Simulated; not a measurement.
The parent structure is Al in the fcc (Cu type) structure (space group Fm-3m, No. 225; a = 4.0408 Å; relaxed with 0.1 eV smearing). Axes: x, y, z lie along the cube axes.

(Cell as relaxed with PBE.)

Levels (PAW, earlier PAW set): PBE (420 eV, no spin-orbit coupling); r2SCAN (500 eV, without spin-orbit coupling).

Each level relaxes its own structure.

```tsv
base	PBE	r2SCAN
volume per atom	16.49 Å³	15.91 Å³
lattice parameter a	4.041 Å	3.992 Å
band gap	zero	zero
```

Modification: compressive biaxial strain of 2.15 % in the plane normal to [110], as in epitaxy on a mismatched substrate; the out-of-plane cell vector and the atoms relax.

| quantity | PBE | r2SCAN |
|---|---|---|
| energy relative to the base (free energy F) | +6.0 meV/atom | ? |
| ratio −ε⊥/ε∥ | 1.04 | ? |
| mean in-plane stress (compression positive) | +2.9 GPa | ? |

Given the PBE results, estimate those of r2SCAN.


- energy relative to the base (free energy F), r2SCAN: +7.8 meV/atom
- ratio −ε⊥/ε∥, r2SCAN: 0.90
- mean in-plane stress (compression positive), r2SCAN: +3.9 GPa

PBE's energy relative to the base lies 1.8 meV/atom below r2SCAN's; PBE's ratio −ε⊥/ε∥ lies 0.14 above r2SCAN's; PBE's in-plane stress lies 1.0 GPa below r2SCAN's. Neither level is exact; r2SCAN is the comparison here, not a measurement.

No phonon test of stability was made.
